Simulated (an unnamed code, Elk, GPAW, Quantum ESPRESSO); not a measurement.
**One structure in several programs: Mg2Ge (Fm-3m, 3 atoms in the cell)**

Self-consistent single point, at a second geometry (lattice scaled by 0.98). First geometry:

```
CELL_PARAMETERS angstrom
      0.00000     3.20244     3.20244
      3.20244     0.00000     3.20244
      3.20244     3.20244     0.00000
ATOMIC_POSITIONS crystal
  Mg 0.75000 0.75000 0.75000
  Mg 0.25000 0.25000 0.25000
  Ge 0.00000 0.00000 0.00000
```

Shared settings, as the unnamed code writes them: kpoints.mp_grid.grid = 6 6 6; scf.occupations.method = fermi_dirac; scf.occupations.width = 0.136 eV. Potentials and cutoffs stand in the table.

| code | model | ΔF from the first geometry (meV/atom) | pressure (GPa) | cutoff |
|---|---|---|---|---|
| unnamed code | PBE, default PAW files | 16.0 | 3.82 | default |
| Elk | PBE, all-electron FP-LAPW, Elk's shipped species files, APW+lo basis with extra local orbitals | 15.1 | – | rgkmax 7.5 |
| Quantum ESPRESSO | PBE, PseudoDojo standard norm-conserving (PBE) pseudopotentials | 16.8 | 3.92 | 85 Ry |
| GPAW | PBE, GPAW PAW datasets PBE (gpaw-data 1.0.1) | 17.1 | 4.00 | 800 eV |

A dash marks a value that a program does not give, or that is left out as unsure.

The spread over the programs that give each value: ΔF from the first geometry within 2.0 meV/atom; pressure within 0.18 GPa.

Elk treats all electrons, but the usual bases taken here (sphere radii, linearisation, local orbitals, empty states) were not tested for convergence, so the values are no reference for the others. The unnamed code's pressure is given at a fixed set of plane waves, as the other plane-wave codes print theirs.

The starting cell comes from a database of computed structures (which also holds hypothetical and non-ambient phases and stackings), without a prior relaxation at this level. Its lattice was rescaled by a random factor within 2.5 % of one. For this run, on top of that: lattice scaled by 0.98.

Left out of this page: ABINIT and FLEUR (with a known weakness of the program); CP2K and SIESTA (unsound by tests on forces, stress, charge or solver warnings).

Keys are those of the unnamed code.
